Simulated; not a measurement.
Data:

```
CELL_PARAMETERS angstrom
      0.02211     1.79652     1.79652
      1.79652     0.02211     1.79652
      1.79652     1.79652     0.02211
ATOMIC_POSITIONS crystal
  B  0.00021 0.00021 0.00021
  N  0.24979 0.24979 0.24979
```

Level of theory: r2SCAN, rigid bands (plane waves, PAW, scalar-relativistic). Condition of this run: biaxial stress in (111) of 18 GPa (compression positive) (the target of the relaxation). Geometry: cell and atoms relaxed with PBEsol, then loaded as said.

### Question
What conductivity effective mass do dilute electrons have at 300 K?

### Answer
0.38 mₑ.

### Question
The stress makes the holes' conductivity mass tensor anisotropic. What is the arithmetic mean of its three principal masses for dilute holes at 300 K?

### Answer
0.84 mₑ.

### Question
And the band gap?

### Answer
4.99 eV at this level; semilocal functionals usually fall short of the measured gap.

Rigid bands, one relaxation time for all states, no polarons. Spin-orbit coupling is left out. Geometry: cell and atoms relaxed with PBEsol.
